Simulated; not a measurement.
Consider a (111) superlattice of 3 double layers of BeTe and 12 of CdS (both in the zinc blende type), in-plane lattice that of CdS; the cell holds Be3Te3Cd12S12 (CdS held in this type, which need not be the stable form).

Values marked by level come from PBE (plane waves to 420 eV, PAW); r2SCAN (plane waves to 500 eV, PAW). Geometries and values that name no level are of the first. Slopes are taken along the normal, in the direction that leads from cation to anion in the bonds parallel to it. Spin–orbit coupling is left out; with elements this heavy it can move edges by tenths of an eV. Its k-point mesh 9×9×1, Fermi–Dirac width 0.01 eV.

**Question.** Predict its period and gap.

**Answer.** 
```
Quantity                                                                                                                   Result
-----------------------------------------------------------------------  --------------------------------------------------------
period                                                                                                                    50.90 Å
in-plane lattice vector                                                                                                   4.191 Å
strain of bulk BeTe held on this lattice, in plane and along the normal                                     +4.64 %, then -1.67 %
PBE gap of the superlattice over the mesh and listed points off it       under 0.05 eV, a closing that PBE's small gaps can cause; charge can then move between the layers and alter the PBE slopes below
slope of the mean potential energy in BeTe                                                                         -2.3 MV/cm × e
slope of the mean potential energy in CdS                                                                          +1.2 MV/cm × e
r2SCAN gap of the superlattice over the mesh and listed points off it                                                     0.15 eV
```
